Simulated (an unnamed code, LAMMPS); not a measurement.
Crystalline C (diamond), 1000 atoms, one frame of classical dynamics at 600 K, cell scaled from the potential's lattice parameter to the PBE one and held

Cell 17.86 × 17.86 × 17.86 Å, C1000, 1000 atoms. Prepared with Erhart-Albe potential (SiC_Erhart-Albe.tersoff) (LAMMPS): 30 ps at 600 K at fixed volume, last frame. 

Reference forces: PBE, support functions at accuracy medium on the grid of 420 eV (unnamed code), root mean square 1.245 eV/Å, around 90 core-minutes (rough). Code of the cheap level: LAMMPS.

```
level                                                                 force error, rms (eV/Å)  slope of its forces against PBE's
--------------------------------------------------------------------  -----------------------  ---------------------------------
classical potential, Erhart-Albe potential (SiC_Erhart-Albe.tersoff)               (withheld)                               1.48
```

Q: Some entries are withheld; supply them.

A: 
- classical potential, Erhart-Albe potential (SiC_Erhart-Albe.tersoff), force error, rms (eV/Å): 0.632
